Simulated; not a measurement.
Surface energy of the (111) surface of fcc La in its 1x1 cell, outermost plane spacing 2.89 Å after relaxation with PBE (3.05 Å in the ideal cut), worked from total energies, which count from the potentials' own zero.

Method: LDA, at the PBE geometry (plane waves to 420 eV, PAW).

Model: 5-atom slab, 12.0 Å thick as relaxed, 12x12x1 mesh, Fermi-Dirac 0.1 eV, dipole correction, single point; on the structure that PBE left under its start's symmetry; no spin, no spin-orbit, no U.

```csv
quantity,value
"slab, La5",-30379.2417 eV
"bulk cell, La, on the slab's in-plane mesh",-6076.0962 eV
area of one face,12.095 Å²
```

### Question
What surface energy follows, as the mean over the slab's two faces?

### Answer
the slab holds N = 5 bulk cells, so E(slab) − N·E(bulk) = 1.239 eV. Divided by 2A = 24.19 Å² this is 51.2 meV/Å², and with 1 eV/Å² = 16.02 J/m², γ = 0.82 J/m².
